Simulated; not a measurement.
The parent structure is TiSi (space group Pnma, No. 62; a = 6.5348 Å, b = 3.6472 Å, c = 5.0091 Å; a cell from a computed database, its experimental status unchecked).

(Cell as relaxed with PBE.)

Levels (PAW, earlier PAW set): PBE (420 eV, without spin-orbit coupling); r2SCAN (500 eV, no spin-orbit coupling).

Each level relaxes its own structure.

| base | PBE | r2SCAN |
|---|---|---|
| volume per atom | 14.92 Å³ | 14.75 Å³ |
| band gap | zero | zero |

One thing is altered: a negative pressure, −2 GPa.

```tsv
quantity	PBE	r2SCAN
volume per atom	15.14 Å³	14.95 Å³
band gap	zero	zero
```

PBE's volume per atom lies 0.19 Å³ above r2SCAN's (1.3 %); the two agree on the band gap. Neither level is exact; r2SCAN is the comparison here, not a measurement.

Load acts through the strain it causes; cell and atoms are relaxed under it. Whether these cells are dynamically stable was not tested. All final runs are without spin polarisation.
